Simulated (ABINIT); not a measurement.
**ABINIT run on Y (P1, 4 atoms in the cell): self-consistent single point**

Level of theory: PBE, norm-conserving pseudopotentials (PseudoDojo nc-sr-05 PBE standard) (plane waves; ABINIT).

This input was run:

```
# Y, PseudoDojo nc-sr-05 PBE standard
pp_dirpath "./"
pseudos "Y.upf"
acell 3*1.0
rprim
         6.8431178165    0.0000000000    0.0000000000
        -3.4215589082    5.9263134077    0.0000000000
         0.0000000000    0.0000000000   22.0177754445
natom 4
ntypat 1
znucl 39
typat 1 1 1 1
xred
         0.0024690000    0.9857840000    0.0069120000
         0.0165070000    0.0102340000    0.5011750000
         0.3292570000    0.6505600000    0.2363430000
         0.6517670000    0.3534210000    0.7555700000
ecut 980 eV
ixc 11
occopt 3
tsmear 0.1 eV
nband 29
kptopt 1
ngkpt 6 6 2
nshiftk 1
shiftk 0 0 0
nstep 100
tolvrs 1.0e-12
prtwf 0
prtden 0
enunit 2
```

The program printed (abridged):

```
 Symmetries : space group P1 (#  1); Bravais aP (primitive triclinic)

 -outvars: echo values of preprocessed input variables --------
            acell      1.0000000000E+00  1.0000000000E+00  1.0000000000E+00 Bohr
             ecut      3.60143389E+01 Hartree
           enunit           2
              ixc          11
         kptrlatt        6    0    0      0    6    0      0    0    2
          kptrlen      4.10587045E+01
            natom           4
            nband          29
            ngfft          40      40     120
             nkpt          40
            nstep         100
             nsym           1
           ntypat           1
           occopt           3
            rprim      6.8431178165E+00  0.0000000000E+00  0.0000000000E+00
                      -3.4215589082E+00  5.9263134077E+00  0.0000000000E+00
                       0.0000000000E+00  0.0000000000E+00  2.2017775444E+01
          spgroup           1
           tolvrs      1.00000000E-12
           tsmear      3.67493254E-03 Hartree
            typat      1  1  1  1
             xred      2.4690000000E-03  9.8578400000E-01  6.9120000000E-03
                       1.6507000000E-02  1.0234000000E-02  5.0117500000E-01
                       3.2925700000E-01  6.5056000000E-01  2.3634300000E-01
                       6.5176700000E-01  3.5342100000E-01  7.5557000000E-01
            znucl       39.00000

== DATASET  1 ==================================================================

 Exchange-correlation functional for the present dataset will be:
  GGA: Perdew-Burke-Ernzerhof functional - ixc=11
 Citation for XC functional:
  J.P.Perdew, K.Burke, M.Ernzerhof, PRL 77, 3865 (1996)

 Real(R)+Recip(G) space primitive vectors, cartesian coordinates (Bohr,Bohr^-1):
 R(1)=  6.8431178  0.0000000  0.0000000  G(1)=  0.1461322  0.0843695  0.0000000
 R(2)= -3.4215589  5.9263134  0.0000000  G(2)=  0.0000000  0.1687390  0.0000000
 R(3)=  0.0000000  0.0000000 22.0177754  G(3)=  0.0000000  0.0000000  0.0454178
 Unit cell volume ucvol=  8.9291901E+02 bohr^3
 Angles (23,13,12)=  9.00000000E+01  9.00000000E+01  1.20000002E+02 degrees

 getcut: wavevector=  0.0000  0.0000  0.0000  ngfft=  40  40 120
         ecut(hartree)=     36.014   => boxcut(ratio)=   2.01746

12 -101130 2 -1 1766                          pspcod,pspxc,lmax,lloc,mmax
     nproj     2     2     2

   3.25695123E+03                                ecore*ucvol(ha*bohr**3)

_setup2: Arith. and geom. avg. npw (full set) are    9219.569    9219.557

--- !BeginCycle
solver: {iscf: 7, nstep: 100, nline: 4, wfoptalg: 0, }
tolerances: {tolvrs: 1.00E-12, }
...

     iter   Etot(hartree)      deltaE(h)  residm     vres2
 ETOT  1  -163.01111607033    -1.630E+02 6.877E-02 8.001E+03
 ETOT  2  -162.79453003027     2.166E-01 6.550E-03 2.587E+04
 ETOT  3  -163.18986052430    -3.953E-01 5.803E-03 1.749E+02
 ETOT  4  -163.19214131438    -2.281E-03 2.227E-03 3.461E+01
 ETOT  5  -163.19263159372    -4.903E-04 1.155E-03 3.416E+00
 ETOT  6  -163.19268264273    -5.105E-05 1.258E-03 6.763E-02
   [... 5 lines left out ...]
 ETOT 12  -163.19268534701    -2.376E-11 2.039E-04 1.344E-09
 ETOT 13  -163.19268534703    -1.754E-11 1.702E-04 1.097E-10
 ETOT 14  -163.19268534705    -1.606E-11 2.233E-04 1.206E-11
 ETOT 15  -163.19268534706    -1.288E-11 1.870E-04 1.412E-12
 ETOT 16  -163.19268534707    -1.430E-11 2.120E-04 1.150E-13

 At SCF step   16       vres2   =  1.15E-13 < tolvrs=  1.00E-12 =>converged.

 Cartesian components of stress tensor (hartree/bohr^3)
  sigma(1 1)=  2.17457532E-05  sigma(3 2)= -6.18720330E-07
  sigma(2 2)=  1.19514335E-05  sigma(3 1)= -2.53813248E-06
  sigma(3 3)=  5.89388417E-06  sigma(2 1)= -4.82314153E-06

 ----iterations are completed or convergence reached----

 reduced coordinates (array xred) for    4 atoms
       0.002469000000      0.985784000000      0.006912000000
       0.016507000000      0.010234000000      0.501175000000
       0.329257000000      0.650560000000      0.236343000000
       0.651767000000      0.353421000000      0.755570000000
 cartesian forces (eV/Angstrom) at end:
    1     -0.06277175906993     0.04075874477928    -0.51856109047948
    2     -0.07558898979775    -0.01715388384853    -0.10825619887592
    3      0.02219831276660     0.03759187825298     0.74624050767760
    4      0.11616243610109    -0.06119673918374    -0.11942321832220
 frms,max,avg= 2.7118813E-01 7.4624051E-01  -1.313E-08 -2.257E-08 -5.900E-08 e/A
 length scales=  1.000000000000  1.000000000000  1.000000000000 bohr
              =  0.529177208590  0.529177208590  0.529177208590 angstroms
 Fermi (or HOMO) energy (hartree) =   0.26500   Average Vxc (hartree)=  -0.35081
 Eigenvalues (hartree) for nkpt=  40  k points:
 kpt#   1, nband= 29, wtk=  0.01389, kpt=  0.0000  0.0000  0.0000 (reduced coord)
  -1.30804   -1.30488   -1.30068   -1.29625   -0.57933   -0.57053   -0.56886   -0.56528
  -0.56511   -0.56203   -0.56194   -0.55838   -0.55827   -0.55518   -0.55410   -0.55393
   0.09380    0.14279    0.14520    0.19520    0.28216    0.29009    0.30437    0.32324
   0.32371    0.32544    0.32601    0.33626    0.34066
      occupation numbers for kpt#   1
   2.00000    2.00000    2.00000    2.00000    2.00000    2.00000    2.00000    2.00000
   2.00000    2.00000    2.00000    2.00000    2.00000    2.00000    2.00000    2.00000
   2.00000    2.00000    2.00000    2.00000    0.01853    0.00216    0.00004    0.00000
   0.00000    0.00000    0.00000    0.00000    0.00000
 prteigrs : prtvol=0 or 1, do not print more k-points.

 Fermi (or HOMO) energy (eV) =   7.21088   Average Vxc (eV)=  -9.54594
 Eigenvalues (   eV  ) for nkpt=  40  k points:
 kpt#   1, nband= 29, wtk=  0.01389, kpt=  0.0000  0.0000  0.0000 (reduced coord)
 -35.59357  -35.50765  -35.39339  -35.27279  -15.76428  -15.52488  -15.47945  -15.38200
 -15.37736  -15.29370  -15.29113  -15.19421  -15.19117  -15.10719  -15.07779  -15.07329
   2.55256    3.88563    3.95120    5.31153    7.67810    7.89368    8.28220    8.79584
   8.80848    8.85581    8.87120    9.15006    9.26979
 prteigrs : prtvol=0 or 1, do not print more k-points.

--- !EnergyTerms
comment             : Components of total free energy in Hartree
kinetic             :  4.61120076157733E+01
hartree             :  2.69048339681506E+01
xc                  : -3.17769516221098E+01
Ewald energy        : -1.14798196919937E+02
psp_core            :  3.64753262425675E+00
local_psp           : -1.10326263212150E+02
non_local_psp       :  1.70522226375207E+01
internal            : -1.63184814908496E+02
'-kT*entropy'       : -7.87043857786046E-03
total_energy        : -1.63192685347074E+02
total_energy_eV     : -4.44069880412342E+03
band_energy         : -2.13907014402315E+01
...

-Cartesian components of stress tensor (GPa)         [Pressure= -3.8827E-01 GPa]
- sigma(1 1)=  6.39782041E-01  sigma(3 2)= -1.82033775E-02
- sigma(2 2)=  3.51623254E-01  sigma(3 1)= -7.46744230E-02
- sigma(3 3)=  1.73404030E-01  sigma(2 1)= -1.41901699E-01

 Calculation completed.
```

The run converged in 16 iterations.

The starting cell was generated: these elements placed on a structure prototype, without a prior relaxation; it need not be a known phase or ordering of this composition. Its atoms were displaced at random from the sites of space group no. 194.

Cost on one core of a shared machine: roughly 10 min.
